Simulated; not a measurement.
**Au, response to strain**

Take Au in the fcc (Cu type) structure (space group Fm-3m, No. 225; a = 4.125 Å; relaxed with 0.1 eV smearing) as the base. Axes: x, y, z lie along the cube axes.

Strains are applied to the cell and any free atomic positions relax; under stress the whole cell relaxes.

Computed with Kohn–Sham DFT with the r2SCAN functional, run with PAW and 500 eV plane waves, scalar-relativistic without spin-orbit coupling.

Candidates:
(a) uniaxial strain ε_zz = −1.00 %
(b) strain tensor (xx, yy, zz, yz, xz, xy) = (+0.59, −2.35, +1.10, +0.43, −1.07, +0.74) %
(c) uniaxial stress, 5 GPa tension along x

Notes on the quantities. energy relative to the base: free energy F.

Task: Order them by energy relative to the base, highest first.

Result: (c) uniaxial stress, 5 GPa tension along x (+22 meV/atom), (b) strain tensor (xx, yy, zz, yz, xz, xy) = (+0.59, −2.35, +1.10, +0.43, −1.07, +0.74) % (+1.9 meV/atom), (a) uniaxial strain ε_zz = −1.00 % (+0.9 meV/atom)

Beyond what the load breaks, stability against distortions was not tested.
